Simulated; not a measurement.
Co on the Si site (Co_Si) in 4H silicon carbide: one set of geometries, relaxed with PBE, evaluated (PAW, plane waves to 420 eV, 500 eV under r2SCAN) with PBE, r2SCAN.

Cell and caveats: 96-site cell; 2×2×2 shifted k-points; start: the Si(h) site; charged states image-corrected; no Hubbard U; finite-size errors of tenths of an eV; flagged in the runs: a host whose relaxation on this sampling wasn't shown to rest and, under r2SCAN, a doubtful potential alignment.

```
quantity                                                               PBE  r2SCAN
--------------------------------------------------------------------  ----  ------
host gap (eV)                                                         2.23    2.59
ε(+1/0) above the VBM (eV)                                            0.80    0.80
ε(0/−1) above the VBM (eV)                                            1.28    1.24
ε(−1/−2) above the VBM (eV)                                           1.77    1.70
largest moment on one atom at charge +1 (μB)                          0.00    0.00
neutral formation energy against hcp Co, ferromagnetic, silicon (eV)  3.86    4.06
largest moment on one atom at charge 0 (μB)                           0.57    0.76
largest moment on one atom at charge −1 (μB)                          1.17    1.45
largest moment on one atom at charge −2 (μB)                          1.74    1.99
```

PBE gives a gap of 2.23 eV against 2.59 eV with r2SCAN, the highest level run. The levels above the valence-band maximum differ by less than a tenth of an eV between the two, too little to rank them given the doubtful alignment.

The program is a code for electronic structure.
